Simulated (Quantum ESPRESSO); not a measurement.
Output of a Quantum ESPRESSO run (abridged):

```
     file Cd.pbe-dn-rrkjus_psl.0.3.1.UPF: wavefunction(s)  4D renormalized

     Message from routine setup:
     using ibrav=0 with symmetry is DISCOURAGED, use correct ibrav instead
     G-vector sticks info
     --------------------
     sticks:   dense  smooth     PW     G-vecs:    dense   smooth      PW
     Sum         925     463    151                61583    21731    4051

     bravais-lattice index     =            0
     lattice parameter (alat)  =       5.7929  a.u.
     unit-cell volume          =     455.6857 (a.u.)^3
     number of atoms/cell      =            5
     number of atomic types    =            3
     number of electrons       =        56.00
     number of Kohn-Sham states=           34
     kinetic-energy cutoff     =      50.0000  Ry
     charge density cutoff     =     400.0000  Ry
     scf convergence threshold =      1.0E-10
     mixing beta               =       0.7000
     number of iterations used =            8  plain     mixing
     Exchange-correlation= PBESOL
                           (   1   4  10   8   0   0   0)

     crystal axes: (cart. coord. in units of alat)
               a(1) = (   0.866142  -0.499798   0.000000 )
               a(2) = (   0.866142   0.499798   0.000000 )
               a(3) = (  -0.624080   0.000000   2.707498 )

     reciprocal axes: (cart. coord. in units 2 pi/alat)
               b(1) = (  0.577272 -1.000405  0.133062 )
               b(2) = (  0.577272  1.000405  0.133062 )
               b(3) = ( -0.000000  0.000000  0.369345 )

     ./Cd.pbe-dn-rrkjus_psl.0.3.1.UPF
     Pseudo is Ultrasoft + core correction, Zval = 12.0
     Using radial grid of 1239 points,  6 beta functions with:
     Q(r) pseudized with 0 coefficients

     ./Co_pbe_v1.2.uspp.F.UPF
     Pseudo is Ultrasoft + core correction, Zval = 17.0
     Using radial grid of  863 points,  6 beta functions with:
     Q(r) pseudized with  8 coefficients,  rinner =    1.200   1.200   1.200
                                                       1.200   1.200

     ./N.pbe-n-radius_5.UPF
     Pseudo is Ultrasoft + core correction, Zval =  5.0
     Using radial grid of 1085 points,  4 beta functions with:
     Q(r) pseudized with 0 coefficients

     atomic species   valence    mass     pseudopotential
     Cd               12.00   112.41400     Cd( 1.00)
     Co               17.00    58.93320     Co( 1.00)
     N                 5.00    14.00700     N ( 1.00)

      4 Sym. Ops., with inversion, found

   Cartesian axes

     site n.     atom                  positions (alat units)
         1        Cd     tau(   1) = (   0.5541023   0.0000000   1.3537490  )
         2        Co     tau(   2) = (   0.5778553   0.0000000   0.2794950  )
         3        Co     tau(   3) = (   0.5303493   0.0000000   2.4280030  )
         4        N      tau(   4) = (  -0.0469951   0.0000000   2.2947941  )
         5        N      tau(   5) = (   1.1551998   0.0000000   0.4127039  )

     number of k points=    86  Fermi-Dirac smearing, width (Ry)=  0.0073
                       cart. coord. in units 2pi/alat
        k(    1) = (   0.0000000   0.0000000   0.0000000), wk =   0.0066667
        k(    2) = (   0.0000000   0.0000000   0.1231149), wk =   0.0133333
        k(    3) = (   0.0577272   0.1000405   0.0133062), wk =   0.0266667
   [... 83 lines left out ...]

     Dense  grid:    61583 G-vectors     FFT dimensions: (  40,  40, 108)

     Smooth grid:    21731 G-vectors     FFT dimensions: (  27,  27,  75)

     Initial potential from superposition of free atoms

     starting charge      53.9951, renormalised to      56.0000

     Self-consistent Calculation

     iteration #  1     ecut=    50.00 Ry     beta= 0.70
     Davidson diagonalization with overlap
     ethr =  1.00E-02,  avg # of iterations =  2.2

     total energy              =    -751.06686290 Ry
     estimated scf accuracy    <      11.37417936 Ry

     iteration #  2     ecut=    50.00 Ry     beta= 0.70
     Davidson diagonalization with overlap
     ethr =  1.00E-02,  avg # of iterations =  5.0

     total energy              =    -752.75033947 Ry
     estimated scf accuracy    <      53.19098577 Ry

     iteration #  3     ecut=    50.00 Ry     beta= 0.70
     Davidson diagonalization with overlap
     ethr =  1.00E-02,  avg # of iterations =  3.5

     total energy              =    -758.31097492 Ry
     estimated scf accuracy    <       0.46594360 Ry

   [... 10 blocks of this kind left out ...]

     iteration # 14     ecut=    50.00 Ry     beta= 0.70
     Davidson diagonalization with overlap
     ethr =  2.98E-12,  avg # of iterations =  4.1

     total energy              =    -758.39128145 Ry
     estimated scf accuracy    <          1.5E-10 Ry

     iteration # 15     ecut=    50.00 Ry     beta= 0.70
     Davidson diagonalization with overlap
     ethr =  2.61E-13,  avg # of iterations =  2.2

     End of self-consistent calculation

          k = 0.0000 0.0000 0.0000 (  2755 PWs)   bands (ev):

   -85.0292 -84.9960 -48.4116 -48.4111 -48.3553 -48.3541 -48.2856 -48.1570
    -6.1589  -5.2056   1.8950   2.3239   2.3263   2.8729   2.8733   3.9128
     4.4840   4.4857   4.8245   4.8260   5.0815   6.4326   8.1409   8.1471
     9.0546   9.5809   9.5826  11.8594  13.2328  13.4800  13.4833  13.5652
    13.5663  14.6437

          k = 0.0000 0.0000 0.1231 (  2761 PWs)   bands (ev):

   -85.0292 -84.9960 -48.4116 -48.4111 -48.3554 -48.3541 -48.2856 -48.1570
    -6.1561  -5.2098   1.8944   2.3237   2.3264   2.8728   2.8729   4.0020
     4.4850   4.4871   4.8237   4.8253   4.8566   6.7190   8.1398   8.1459
     8.8330   9.5819   9.5836  12.0253  12.7295  13.4788  13.4819  13.5667
    13.5674  15.4416

   [... 84 blocks of this kind left out ...]

     the Fermi energy is    10.6977 ev

!    total energy              =    -758.39128145 Ry
     estimated scf accuracy    <          1.5E-11 Ry
     smearing contrib. (-TS)   =      -0.00636928 Ry
     internal energy E=F+TS    =    -758.38491217 Ry

     The total energy is F=E-TS. E is the sum of the following terms:
     one-electron contribution =    -715.59103145 Ry
     hartree contribution      =     388.99532682 Ry
     xc contribution           =    -117.49424518 Ry
     ewald contribution        =    -314.29496235 Ry

     convergence has been achieved in  15 iterations

     Forces acting on atoms (cartesian axes, Ry/au):

     atom    1 type  1   force =     0.00000000    0.00000000    0.00000000
     atom    2 type  2   force =    -0.00040527    0.00000000   -0.00469604
     atom    3 type  2   force =     0.00040527    0.00000000    0.00469604
     atom    4 type  3   force =     0.00009895    0.00000000    0.01371553
     atom    5 type  3   force =    -0.00009895    0.00000000   -0.01371553

     Total force =     0.020511     Total SCF correction =     0.000010

          total   stress  (Ry/bohr**3)                   (kbar)     P=      -81.24
  -0.00061024   0.00000000   0.00000251          -89.77        0.00        0.37
   0.00000000  -0.00061005   0.00000000            0.00      -89.74        0.00
   0.00000251   0.00000000  -0.00043657            0.37        0.00      -64.22

   JOB DONE.
```

Write an input that gives this output.

Other spellings and defaults could give the same log, and not every line can be read from it. The input that was run (DFT, PBEsol, plane waves, SSSP 1.1.2 efficiency (PBE) pseudopotentials):

```fortran
&CONTROL
 calculation = 'scf'
 prefix = 'scf'
 outdir = './tmp'
 pseudo_dir = './'
 tprnfor = .true.
 tstress = .true.
/
&SYSTEM
 ibrav = 0
 celldm(1) = 5.79288133
 nat = 5
 ntyp = 3
 ecutwfc = 50
 ecutrho = 400
 occupations = 'smearing'
 smearing = 'fd'
 degauss = 0.0073499
 input_dft = 'pbesol'
/
&ELECTRONS
 conv_thr = 1e-10
 mixing_beta = 0.7
/
ATOMIC_SPECIES
Cd   112.4140  Cd.pbe-dn-rrkjus_psl.0.3.1.UPF
Co    58.9332  Co_pbe_v1.2.uspp.F.UPF
N     14.0070  N.pbe-n-radius_5.UPF
CELL_PARAMETERS {alat}
   0.86614222    -0.49979762     0.00000000
   0.86614222     0.49979762     0.00000000
  -0.62407975     0.00000000     2.70749802
ATOMIC_POSITIONS {crystal}
Cd    0.50000000    0.50000000    0.50000000
Co    0.37077000    0.37077000    0.10323000
Co    0.62923000    0.62923000    0.89677000
N     0.27822000    0.27822000    0.84757000
N     0.72178000    0.72178000    0.15243000
K_POINTS {automatic}
10 10 3  0 0 0
```

The starting cell comes from a database of computed structures (which also holds hypothetical and non-ambient phases and stackings), without a prior relaxation at this level. Spin polarisation is off, so a magnetic state, if there is one, cannot be reached. With a pressure of about -8 GPa the cell is away from its equilibrium volume at this level.
